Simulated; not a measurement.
# Element substitutions in YCo5

Start from YCo5 (space group P6/mmm, No. 191; a = 4.839 Å, c = 3.895 Å; ferromagnetic).

Each row replaces one element on all its sites; cell and atoms are relaxed.

All numbers come from PBEsol (PAW; 420 eV plane waves; without spin-orbit coupling).

| case | c/a ratio | lattice parameter a |
|---|---|---|
| base | 0.805 | 4.839 Å |
| Co → Rh | 0.828 | 5.152 Å |
| Co → Nb | 0.736 | 5.812 Å |
| Y → Rb | 0.718 | 5.210 Å |

Other magnetic orders, which the real material may have, were not ruled out. Stability against distortions was not tested. As relaxed here, YNb5 and RbCo5 are hypothetical phases, not in the database extracts checked. Spin-polarised in the final run: base and RbCo5; the other runs are not.
